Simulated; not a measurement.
Seebeck coefficient (μV/K, mean over directions) of p-type BaZrO3 (Pm-3m) against carrier density, PBEsol, rigid bands run with an electronic-structure code. Computed gap 3.17 eV; densities at which minority carriers matter at this gap, or further valleys turn the trend, are left out. Conductivity mass 1.99 mₑ (harmonic mean over directions), N_v = 4.4e20 cm⁻³ at 300 K.

| hole density | 300 K | 500 K |
|---|---|---|
| 1e16 cm⁻³ | 1137 | 1196 |
| 1e17 cm⁻³ | … | 997 |
| 1e18 cm⁻³ | 740 | 799 |
| 3e18 cm⁻³ | 646 | 704 |
| 1e19 cm⁻³ | … | 600 |
| 3e19 cm⁻³ | … | 506 |
| 1e20 cm⁻³ | 345 | 402 |
| 3e20 cm⁻³ | 254 | 309 |
| 1e21 cm⁻³ | 159 | 209 |

Problem. What belongs in the gaps?

Solution. 
- 1e17 cm⁻³, 300 K: 939
- 1e19 cm⁻³, 300 K: 542
- 3e19 cm⁻³, 300 K: 448

Rigid bands with a gap fixed in temperature, one relaxation time for all states, no polarons or phonon drag, and whether or not such doping can be reached. Spin-orbit coupling is left out; where it splits the top of the valence band, N_v and the p-type Seebeck coefficient come out somewhat high without it.
